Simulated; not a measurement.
Pair distribution function (Al-N) of AlN (zinc blende; a metastable form), cell Al32N32, with the crystal as the starting point [in the run: it stayed crystalline; mean temperature 2794 K (target 2580 K); density 3.03 g/cm³, volume +7 % from the start crystal's; mean pressure 1.9 GPa against a target of 0; under uneven stress (diagonal components 1.1 GPa apart); Γ point only, which a denser mesh shifts by 0.2 GPa in pressure and 0.03 eV/Å in forces], from MD at 2794 K. Calculation: PBE (plane waves, PAW). Volume per atom 11.24 Å³, mean pressure 1.9 GPa.

(r (Å), g(r)): (1.14, 0.00); (1.18, 0.00); (1.22, 0.00); (1.26, 0.00); (1.30, 0.00); (1.34, 0.00); (1.38, 0.00); (1.42, 0.00); (1.46, 0.00); (1.50, 0.00); (1.54, 0.01); (1.58, 0.09); (1.62, 0.26); (1.66, 0.73); (1.70, 1.57); (1.74, 2.70); (1.78, 3.68); (1.82, 4.57); (1.86, 5.04); (1.90, 5.35); (1.94, 4.96); (1.98, 4.20); (2.02, 3.60); (2.06, 2.77); (2.10, 2.07); (2.14, 1.64); (2.18, 1.28); (2.22, 0.88); (2.26, 0.57); (2.30, 0.49); (2.34, 0.28); (2.38, 0.20); (2.42, 0.15); (2.46, 0.08); (2.50, 0.08); (2.54, 0.04); (2.58, 0.03); (2.62, 0.03); (2.66, 0.02); (2.70, 0.01); (2.74, 0.01); (2.78, 0.01); (2.82, 0.01); (2.86, 0.01); (2.90, 0.01); (2.94, 0.01); (2.98, 0.03); (3.02, 0.04); (3.06, 0.07); (3.10, 0.08); (3.14, 0.16); (3.18, 0.21); (3.22, 0.29); (3.26, 0.42); (3.30, 0.56); (3.34, 0.72); (3.38, 0.96); (3.42, 1.27); (3.46, 1.54); (3.50, 1.85); (3.54, 2.04); (3.58, 2.33); (3.62, 2.60); (3.66, 2.72); (3.70, 2.79); (3.74, 2.75); (3.78, 2.54); (3.82, 2.42); (3.86, 2.20); (3.90, 1.93); (3.94, 1.61); (3.98, 1.33); (4.02, 1.01); (4.06, 0.79); (4.10, 0.57); (4.14, 0.42); (4.18, 0.29); (4.22, 0.20); (4.26, 0.13); (4.30, 0.11); (4.34, 0.11); (4.38, 0.13); (4.42, 0.19); (4.46, 0.25)

State where the first shell ends and the number of neighbours in it.

g is almost nil (0.01) from 2.7 to 2.9 Å, so any cut there serves; 4.0 N round each Al and 4.0 Al round each N in the shell, from n = 4πρ∫r²g(r)dr, with ρ the number density of the neighbouring species alone (half that of all atoms).
